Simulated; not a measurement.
```
CELL_PARAMETERS angstrom
      2.70960     0.00000     0.00000
     -1.35480     2.34658     0.00000
      0.00000     0.00000    17.70076
ATOMIC_POSITIONS crystal
  Rh 0.00000 0.00000 0.00036
  Rh 0.33333 0.66667 0.12513
  Rh 0.66667 0.33333 0.24993
  Rh 0.00000 0.00000 0.37500
  Rh 0.33333 0.66667 0.50000
  Rh 0.66667 0.33333 0.62507
  Rh 0.00000 0.00000 0.74987
  Rh 0.33333 0.66667 0.87464
```

Calculation: PBE (plane waves to 420 eV, PAW). Spin–orbit coupling is left out. Its k-point mesh 27×27×6, Fermi–Dirac width 0.1 eV.

Problem. This stack holds a planar fault. Which, and at what energy?

Solution. 1 × intrinsic fault in 3C of Rh, layers hcccccch; about 200 mJ/m² each.
